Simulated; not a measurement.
MgCO3 (R-3c, No. 167) was calculated with LDA (plane waves, PAW).

Run with plane-wave cutoff 520 eV, 10×10×10 k mesh, Fermi–Dirac smearing 0.01 eV, scalar-relativistic PAW data made under PBE.

Cell (relaxed at this level):

MgCO₃ has the trigonal space group R-3c, hexagonal axes (No. 167), Pearson symbol hR10. Lattice parameters: a = b = 4.5981 Å, c = 14.5936 Å, α = β = 90.00°, γ = 120.00°. Mg on 6b has 6 O at 2.069 Å (octahedral). O on 18e is surrounded by 1 C at 1.280 Å and 2 Mg at 2.069 Å (trigonal planar). C on 6a is coordinated by 3 O at 1.280 Å (trigonal planar). (Neighbours: up to the widest gap in distance over summed covalent radii, below 1.35, at either atom; cation-cation and far metal-metal contacts left out.)
(The calculation used a cell of 10 atoms; values per cell refer to that cell.)

### Question
Estimate the band gap, smallest direct gap on the k points sampled and direct gap at Γ that the calculation returns.

### Answer

- band gap: 5.02 eV (indirect)
- smallest direct gap on the k points sampled: 5.64 eV
- direct gap at Γ: 5.75 eV

The computed numbers hold no vibrational or temperature effects.

Computing time: very roughly 50 core-seconds.
